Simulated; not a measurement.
**Nb: x(Zr) = 0.333, 3 atoms, I4/mmm**

Base system: Nb in the bcc (W type) structure (space group Im-3m, No. 229; a = 3.3096 Å).

The other end (x = 1) is Zr in the bcc (W type) structure (space group Im-3m, No. 229; a model cell): 22.81 Å³/atom, gap zero; this end may not be an ambient phase.

The change: Zr replaces 33.3 % of the Nb, ordered in a cell of 3 atoms (starting symmetry I4/mmm) and fully relaxed.

Computed with PBE, no spin-orbit coupling. Γ-centred 19×19×19 mesh, Fermi–Dirac width 0.05 eV, for the changed cell.

```yaml
volume_per_atom: 19.76 Å³ (base 18.13 Å³)
density: 7.76 g/cm³ (base 8.51 g/cm³)
shortest_interatomic_distance: 2.784 Å (base 2.866 Å)
band_gap: zero (base zero)
mixing_energy: "+0.01 eV/atom (to 0.01 eV only: unlike meshes or grids)"
```

Cost of the whole job for the changed cell (relaxation, final SCF and bands): very roughly 2.4 core-minutes.

These are small ordered cells, not random alloys; other orderings at the same x differ. No phonon test of stability was made. All final runs are without spin polarisation. ZrNb2 has a high density of states at the Fermi level and may be magnetic at this level. This is not the structure that Zr has at room temperature and ambient pressure.
